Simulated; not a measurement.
A periodic model of amorphous Si54O48N40:

```xyz
142
Lattice="11.9709 0.1167 -0.0707 0.1167 12.0073 -0.2357 -0.0707 -0.2358 11.9484" Properties=species:S:1:pos:R:3 pbc="T T T"
Si     7.6204     3.2184     5.0430
Si     7.8540     0.2434     6.1535
Si    11.0131     4.3741     8.1377
Si     0.2553     1.4949     1.4142
Si     8.3331    10.2832    11.4126
Si     6.8118     9.5593     4.1918
Si     3.0654     2.1353     8.3797
Si    10.8630     5.6410    11.0265
Si    10.0453     8.4847     5.7973
Si     2.1149     7.5958     5.6256
Si     5.3656    10.8413    11.5742
Si     4.7204     4.2547     5.3577
Si     9.8940     2.3617     9.2985
Si     5.2163     7.2903     4.8605
Si     2.4477    11.4684     0.3010
Si    10.3597     8.3083     0.5745
Si     1.6556     4.5482     6.0634
Si     0.0696     2.7303    10.9703
Si     7.7417    11.0433     8.3700
Si     1.5181     7.0579     2.7450
Si     3.4148    11.4850     9.4759
Si     4.6357     6.9675     1.9512
Si     7.9687     3.1659     1.9272
Si     9.0531     7.6988     3.2525
Si     0.9954     5.4470     0.4953
Si     9.6151     0.4372     1.8847
Si     6.2424     7.9913    11.6955
Si     4.1660     4.7422     0.3139
Si     0.8480    10.0461    10.7127
Si    11.8801     6.6603     7.0508
Si     4.2552     1.8614     3.6879
Si     6.2773     6.3508     8.9811
Si     3.4948     9.8540     7.0255
Si     0.4252     1.9778     6.8934
Si     0.1710     4.4017     3.2162
Si     5.4375     9.1958     9.0574
Si     9.8897     5.4431     5.2203
Si     3.1610     2.4784    10.7234
Si     5.4185     1.9565     0.7922
Si    10.4000     0.1641    11.0889
Si    10.4020    -0.0184     7.9598
Si     8.4624     6.0804     0.9546
Si     8.6380     4.4816     9.4869
Si     0.4363     9.2602     7.8195
Si     7.1988     8.4367     6.9398
Si     4.1158    10.2987     2.3107
Si     5.3913    11.3441     4.8194
Si     1.1478     7.0311     9.8497
Si     1.3348     2.4320     3.9965
Si     5.4903     1.8384     6.4250
Si    10.4523    10.0491     3.1718
Si     1.9397     0.2194     5.0499
Si     1.2196     9.7410     2.0841
Si     3.7337     5.2291     9.4902
O      6.8957     6.9991     7.5954
O      0.2754     6.2839     8.6822
O      5.3446     5.7221     5.1499
O      4.3424     3.4848     3.9443
O      8.3576    10.6319     9.8143
O      4.9987     5.4224     1.5367
O      9.1528     8.9128    11.6631
O     12.0126    10.4324     2.9983
O      5.4585     7.4592     3.2497
O      9.4138    11.2769     2.7651
O      7.3782     3.4249     3.4315
O     10.7258     4.8088     3.9277
O      3.3141     4.3339     6.2378
O      1.6429     2.4259    11.2679
O      8.7874     3.0202    10.3205
O      4.5619     5.2629    10.9143
O      1.6695     1.4718     7.8446
O      8.5405     4.4540     1.0872
O      4.0947     2.0209     7.1674
O      4.3874    10.5653     5.8871
O      2.5651     5.0697     0.3973
O      8.6147     4.4434     5.4402
O      8.3898     6.4219     2.5542
O      4.9213     1.4703     2.2647
O      7.2520     7.0088     0.3106
O     11.2263     0.5603     2.0699
O      1.2700     7.6566     4.2485
O     11.3264    10.7862    10.4781
O     10.9898     1.2723     7.1527
O      9.0000     1.9214     2.1420
O      4.8311     5.7267     8.4073
O     11.7347    10.8444     7.6939
O      0.9333     8.1709     1.7685
O      7.9211     8.8994     3.2733
O      1.7674     0.8052     1.2835
O      2.6546     6.4736     9.6440
O      2.9139    11.0096     7.9875
O      8.7996     8.7088     6.7943
O      3.1071     6.9216     2.4664
O     10.2161     9.7609     4.7808
O      1.9600     9.0401     6.6598
O      5.6994     0.4040    11.8484
O      6.7820     2.7625     0.9292
O      8.2170     1.6643     5.3470
O      4.2622     8.7590     7.9492
O      3.7023     7.7307     5.3649
O      9.4316     3.4492     8.0213
O      4.9516     8.0742     0.7664
N      3.5664     1.1583     9.7167
N      3.1389     3.6034     9.3407
N      5.4371    10.3425     3.3735
N     11.4661     8.3060     6.8008
N      5.9054     7.8027    10.0041
N      6.1063     3.3535     5.9374
N      7.2207     5.1927     9.6469
N      8.9854    11.4983     7.1135
N     11.3449     1.4819    11.7402
N      0.4253     2.8061     2.5349
N      6.6100     0.8563     7.2680
N      2.6521     1.3502     3.8288
N      7.1015    11.0210     5.0759
N      0.4217     6.4707    11.2865
N      1.3896     4.1080     4.4283
N      2.6423    10.0529     2.9216
N      5.0955     1.0063     4.9441
N     11.4883     2.9986     9.3073
N      0.6888     1.4753     5.2762
N      6.7166     9.7017     7.9926
N      1.2589    10.2376     0.4570
N      4.7805    10.5036     9.9825
N     10.6138     5.5889     6.7746
N      9.3243    11.9034     0.0497
N      0.9229     8.7681     9.4411
N      6.7642     9.9881    -0.0513
N      2.1354    11.2015    10.5353
N      0.6729     5.6826     2.1971
N      9.9163     6.6420     0.2423
N     11.6865     4.2695    11.7743
N      0.4836     3.7018     7.0795
N     10.1811     8.5755     2.2962
N      6.3868     8.3840     5.4142
N     10.1600     5.3260     9.5115
N      4.2836     3.0412     0.0881
N      9.6583     7.1363     4.7779
N      1.4513     6.2409     6.3922
N      9.9732     0.6727     9.4898
N      6.5562     0.4366     8.5705
N      4.0979    10.9947     0.7488
```

Method: PBE, scalar-relativistic without spin-orbit coupling (plane waves to 420 eV, PAW). In the spin-polarised cell the level spacing at the Fermi energy can part levels of unlike spin.

The cell was made by melting and quenching with the CHGNet potential and then relaxed with DFT. O and N atoms were pushed apart under 1.9 Å during the dynamics, to hinder bonds among them. The hot cell started wider than the set density and was brought back towards it in steps. It is the lowest in DFT energy of 4 quenches. It is a model cell: composition and starting density were chosen by hand, and all elements were melted together. No dispersion term was used. A short ab initio anneal came between quench and relaxation. Its density started from a set value of 2.75 and ended at 2.75 g/cm³. The simulated quench (nominally 300 K/ps over its main leg) is rapid and tends to freeze in more defects than a deposited or slowly cooled glass has. A cell of this size samples the disorder only roughly. The volume was held where the preparation left it and the shape relaxed, at a PBE pressure of 3.4 GPa. Stress components on the final sampling reach 3.4 GPa.

Bonds are counted up to Si-Si 2.60 Å, Si-O 2.08 Å, Si-N 2.06 Å, O-O 1.58 Å, O-N 1.64 Å, N-N 1.70 Å. Two cations that share two anions don't count as bonded, nor two that share one unless they lie closer than Si-Si 2.38 Å.

### Question
Give the coordination numbers, mean bond lengths and angles.

### Answer

| Property | Result |
|---|---|
| Mean coordination of Si by anions | 3.94 (1 with 2, 2 with 3, 50 with 4, 1 with 5) |
| Mean coordination of O | 2.04 (46 with 2, 2 with 3) |
| Mean coordination of N | 2.92 (3 with 2, 37 with 3) |
| Mean Si-N bond | 1.740 Å (spread 0.046 Å, 115 counted) |
| Mean Si-O bond | 1.647 Å (spread 0.057 Å, 98 counted) |
| Mean N-N bond | 1.369 Å (spread 0.000 Å, 1 counted) |
| Bond angle at Si | mean 109.2°, spread 9.8° |
| Bond angle at O | mean 136.9°, spread 19.8° |
| Bond angle at N | mean 117.6°, spread 15.4° |

### Question
Which atoms depart from the most common coordination of their element?

### Answer
Si3 has 5 (O101 1.84 Å, N120 1.87 Å, N125 1.87 Å, N136 1.88 Å, N133 1.91 Å); Si16 has 3 (O61 1.65 Å, N134 1.75 Å, N131 1.76 Å); Si46 has 3 (N118 1.61 Å, N105 1.70 Å, N142 1.71 Å); Si52 has 2 (N121 1.79 Å, N114 1.81 Å); O95 has 3 (Si33 1.78 Å, Si10 1.78 Å, Si44 1.93 Å); O101 has 3 (Si13 1.74 Å, Si3 1.84 Å, Si43 1.96 Å); N109 has 2 (Si43 1.59 Å, Si32 1.64 Å); N118 has 2 (Si46 1.61 Å, Si53 1.68 Å); N141 has 2 (N113 1.37 Å, Si19 1.76 Å).
